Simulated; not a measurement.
Start of a relaxation of zinc blende ZnTe, (111) cell, strained to ZnSe (held in plane at the lattice of ZnSe):

```yaml
crystal:
  lattice:
    - [4.05376, 0.00000, 0.00000]
    - [-2.02688, 3.51066, 0.00000]
    - [0.00000, 0.00000, 11.22316]
  atoms:
    - { symbol: Zn, position: [0.00000, 0.00000, 0.00000] }
    - { symbol: Te, position: [0.00000, 0.00000, 0.25000] }
    - { symbol: Zn, position: [0.33333, 0.66667, 0.33333] }
    - { symbol: Te, position: [0.33333, 0.66667, 0.58333] }
    - { symbol: Zn, position: [0.66667, 0.33333, 0.66667] }
    - { symbol: Te, position: [0.66667, 0.33333, 0.91667] }
```

The numbers are results of PBE (plane waves to 420 eV, PAW), not measurements. No spin–orbit coupling. Its k-point mesh 9×9×3, Fermi–Dirac width 0.01 eV.

Held fixed: cell quantities a, b, angles; free forces relaxed under 0.01 eV/Å.

Task: What does it relax into, and how much energy is released?

Result: The energy falls by 0.193 eV, and the end has space group R3m, which the start had and the run cannot lower.

```yaml
crystal:
  lattice:
    - [4.05376, 0.00000, 0.00000]
    - [-2.02688, 3.51066, 0.00000]
    - [0.00000, 0.00000, 11.18604]
  atoms:
    - { symbol: Zn, position: [0.00000, 0.00000, 0.00705] }
    - { symbol: Te, position: [0.00000, 0.00000, 0.24295] }
    - { symbol: Zn, position: [0.33333, 0.66667, 0.34038] }
    - { symbol: Te, position: [0.33333, 0.66667, 0.57628] }
    - { symbol: Zn, position: [0.66667, 0.33333, 0.67372] }
    - { symbol: Te, position: [0.66667, 0.33333, 0.90962] }
```
